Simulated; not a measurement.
## BP: response to strain

Consider BP in the zinc blende structure (space group F-43m, No. 216; a = 4.5202 Å). Axes: x, y, z lie along the cube axes.

Strains are applied to the cell and any free atomic positions relax; under biaxial strain the out-of-plane vector relaxes too.

All numbers come from Kohn–Sham DFT with the PBEsol functional, run with PAW and 420 eV plane waves, scalar-relativistic without spin-orbit coupling.

Candidates:
(a) biaxial strain +2.00 %, plane normal [001], relaxed out of plane
(b) biaxial strain +2.50 %, plane normal [001], relaxed out of plane
(c) biaxial strain −3.00 %, plane normal [001], relaxed out of plane

For the base:

The band gap comes out as 1.11 eV.

Order them by band gap, highest first.

(a) biaxial strain +2.00 %, plane normal [001], relaxed out of plane (0.73 eV), (c) biaxial strain −3.00 %, plane normal [001], relaxed out of plane (0.71 eV), (b) biaxial strain +2.50 %, plane normal [001], relaxed out of plane (0.63 eV)

No phonon test of stability was made.
